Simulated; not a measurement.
Consider ZnSiP2 in the chalcopyrite structure (space group I-42d, No. 122; a = 5.4185 Å, c = 10.5397 Å). Axes: x, y, z lie along a, b, c of the conventional cell.

Calculations: PBE, spin-orbit coupling left out.

Perturbation: tensor shear ε_xz = +1.60 % (engineering shear γ = 0.0320), atoms relaxed at fixed cell.

Q: Predict the stress tensor and what it implies for the stiffness.

A: Stress of the strained cell less that of the base (GPa, compression positive):
```
   0.04    0.00   -2.23
   0.00    0.00    0.00
  -2.23    0.00    0.04
```

Then −Δσ/γ with γ = 2ε = 0.0320 gives secant stiffness values (nonlinear terms included at this strain): C55 ≈ 70 GPa.

As a check, the harmonic strain energy −½ V₀ Δσ:ε is 4.3 meV/atom; the computed energy rise is 4.3 meV/atom.

No phonon test of stability was made.
